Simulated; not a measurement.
Consider a 32-atom cell of Zn(S,Se) started in the zinc blende structure, site fractions S 0.500, Se 0.500, short-range order -0.04 in the first shell of the mixed sites (0 is random, a negative value favours unlike neighbours), space group Cm at the end. Its start:

```yaml
crystal:
  lattice:
    - [-5.59598, 5.59598, 5.59606]
    - [5.59597, -5.59597, 5.59605]
    - [5.59597, 5.59597, -5.59605]
  atoms:
    - { symbol: Zn, position: [0.01071, 0.24947, 0.74858] }
    - { symbol: Zn, position: [0.01253, 0.49875, 0.50000] }
    - { symbol: Zn, position: [0.99886, 0.74833, 0.25870] }
    - { symbol: Zn, position: [0.24016, 0.98963, 0.74130] }
    - { symbol: Zn, position: [0.98828, 0.99851, 0.98681] }
    - { symbol: Zn, position: [0.23899, 0.23927, 0.50000] }
    - { symbol: Zn, position: [0.23933, 0.50115, 0.23972] }
    - { symbol: Zn, position: [0.49962, 0.76144, 0.76028] }
    - { symbol: Zn, position: [0.24929, 0.73894, 0.98809] }
    - { symbol: Zn, position: [0.48796, 0.00063, 0.50000] }
    - { symbol: Zn, position: [0.49848, 0.24914, 0.24913] }
    - { symbol: Zn, position: [0.74935, 0.50000, 0.75087] }
    - { symbol: Zn, position: [0.50147, 0.51170, 0.01319] }
    - { symbol: Zn, position: [0.75994, 0.76214, 0.50000] }
    - { symbol: Zn, position: [0.76213, 0.00089, 0.25142] }
    - { symbol: Zn, position: [0.76120, 0.25085, 0.01191] }
    - { symbol: S, position: [0.24786, 0.49757, 0.99678] }
    - { symbol: S, position: [0.24773, 0.74880, 0.74659] }
    - { symbol: S, position: [0.24194, 0.99520, 0.50000] }
    - { symbol: Se, position: [0.49780, 0.24760, 0.99452] }
    - { symbol: Se, position: [0.24192, 0.24862, 0.24734] }
    - { symbol: Se, position: [0.49458, 0.50128, 0.75266] }
    - { symbol: Se, position: [0.49893, 0.75051, 0.50000] }
    - { symbol: S, position: [0.75108, 0.00079, 0.00322] }
    - { symbol: Se, position: [0.50280, 0.99438, 0.24672] }
    - { symbol: Se, position: [0.75608, 0.24766, 0.75328] }
    - { symbol: Se, position: [0.75945, 0.50572, 0.50000] }
    - { symbol: Se, position: [0.00328, 0.75308, 0.00548] }
    - { symbol: S, position: [0.75454, 0.75450, 0.25226] }
    - { symbol: S, position: [0.00227, 0.00224, 0.74774] }
    - { symbol: S, position: [0.00030, 0.24903, 0.50000] }
    - { symbol: S, position: [0.00114, 0.50221, 0.25341] }
```

The mixing enthalpy is taken against the end members in the zinc blende type, relaxed in the same cell and mesh.

Method: PBE (plane waves to 420 eV, PAW). Scalar-relativistic, without spin–orbit coupling; PBE gaps are too small against experiment. Its k-point mesh 3×3×3, Fermi–Dirac width 0.01 eV.

```tsv
end member	weight	volume per atom (Å³)	PBE gap (eV)
ZnS	0.500	20.19	2.01
ZnSe	0.500	23.56	1.15
```

Task: Predict the alloy's volume, bond lengths, mixing enthalpy and gap.

Result: The volume per atom is 21.79 Å³ and the S–Zn bonds is 2.372 Å on average, from 2.348 to 2.381 (32). The Se–Zn bonds is 2.468 Å on average, from 2.442 to 2.481 (32). The mixing enthalpy per site of the mixed sublattice is 16 meV, the departure of the mean lattice parameter from Vegard's line is under 0.15 %, inside the noise of the relaxations and the PBE gap over the mesh and listed points off it is 1.48 eV. The gap bowing from this cell (PBE) is 0.4 eV.
